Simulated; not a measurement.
# CsPbBr3: band gap against strain

CsPbBr3 (cubic perovskite, Pm-3m, 38.424 Å³/atom and stress up to 0.01 GPa in the relaxed cell, cube axes along x, y and z) under an equal strain ε along all three axes. LDA in a plane-wave DFT program (PAW, default set), 420 eV, 6×6×6 Γ-centred mesh, Fermi-Dirac smearing 0.05 eV; ions are relaxed, or left where forces stay under 0.02 eV/Å, within the symmetry of each cell. Against the start cell, which lies near the measured one, the relaxed cell differs by -5.0 % in volume; the values below rest on it. Gaps are the smallest over the k-mesh and a band path, without spin-orbit coupling; in all rows the valence edge lies at about 0.9 Å⁻¹ from Γ and the conduction edge at about 0.9 Å⁻¹ from Γ.

Here s stands for strain and Eg for gap.

```
strain (%)  gap (eV)
----------  --------
-3.00              ?
-1.20           0.99
-0.60           1.08
0.00            1.17
0.60            1.25
1.20            1.32
```

The 5 complete rows are fitted with a straight line, Eg against s. Means: s 0, Eg 1.162. About the means, the sum of products is 0.49800 and the sum of squares of s is 3.6000; the slope is their ratio. Least squares gives Eg = 1.162 + 0.1383·s. Residuals (row less fit): -0.006, 0.001, 0.008, 0.005, -0.008; standard error 0.008 (degrees of freedom: 3). Over these rows the gap moves by 13.8 ± 0.4 eV per unit strain, or 4.6 eV per unit of ln V.

### Question
What does the fit predict for Eg at s = -3.00, and how far is the calculated value from it?

### Answer
Eg = 1.162 + 0.1383 × (-3.0) = 0.747 eV. The calculation gives 0.70 eV, 0.047 eV below the prediction (7.6 % of the range of Eg in the table with this row filled in). The row lies outside the fitted rows, so this is an extrapolation. From the scatter of the fitted rows alone, a prediction at this place has a standard error of 0.015 eV, so the miss is 3.1 times that.

A polynomial of degree 2 through the 10 other runs of the series gives 0.70 there, so most of the miss is curvature that the fit leaves out. Spin-orbit coupling splits the Pb 6p states at the conduction edge and lowers such a gap strongly, by an amount comparable to the gap itself. The primitive cell can neither tilt nor turn polar against its symmetry, as such crystals can under strain. Other structures, which can take over under pressure, weren't tried. CsPbBr3 is here the ideal cubic form; the compound distorts at low or room temperature. Spin-orbit coupling is left out, which can shift this property for CsPbBr3. Rows are the converged runs of the series near zero and its far end; series whose fitted rows scatter by over a few per cent of the range, as at a crossing or softening among them, aren't shown in this form, nor equations of state whose B0' disagrees with the runs' pressures. Most that stay on the fit to the last digits aren't either.
